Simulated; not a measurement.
The parent structure is MgTe in the wurtzite structure (space group P6_3mc, No. 186).

```xyz
4
Lattice="4.5614 0.0000 0.0000 -2.2807 3.9503 0.0000 0.0000 0.0000 7.4119" Properties=species:S:1:pos:R:3 pbc="T T T"
Mg     0.0000     2.6335     7.4089
Mg     2.2807     1.3168     3.7029
Te     0.0000     2.6335     2.7899
Te     2.2807     1.3168     6.4959
```

All numbers come from PBEsol, PAW, 420 eV (scalar-relativistic without spin-orbit coupling).

Before the change:

Valence-band top at Γ: 0.00, -0.02, -0.02 eV
Volume per atom: 33.39 Å³

Modification: a hydrostatic pressure of 22.5 GPa.

Estimate the effect on the valence-band top at Γ.

The valence-band top at Γ (three highest levels, from the VBM) becomes 0.00, -1.37, -1.37 eV (base: 0.00, -0.02, -0.02 eV).

How does this affect the volume per atom?

The volume per atom falls by 10.39 Å³ to 23.00 Å³.

Predict the new hole mass.

The hole mass comes out as 0.18 mₑ along c, 0.38 mₑ across (at Γ).

At 22.5 GPa the cell has left wurtzite for a five-coordinate form (space group P6_3/mmc, No. 194), and its axis ratio c/a lies over 15 % from the base's. Spin-orbit coupling, missing from the scalar runs, can matter with Te. The levels and masses belong to the bands next to the band gap. Load acts through the strain it causes; cell and atoms are relaxed under it. Effective masses come from finite differences of ±0.01 Å⁻¹. Stability against distortions was not tested. Tetrahedral semiconductors of this kind turn to denser phases somewhere between about 1 and 50 GPa; those were not computed, so compressed cells here can lie past the real transition. Along this pressure series the structure jumps between pressure 9 GPa and pressure 15 GPa; cells beyond that are another form of it.
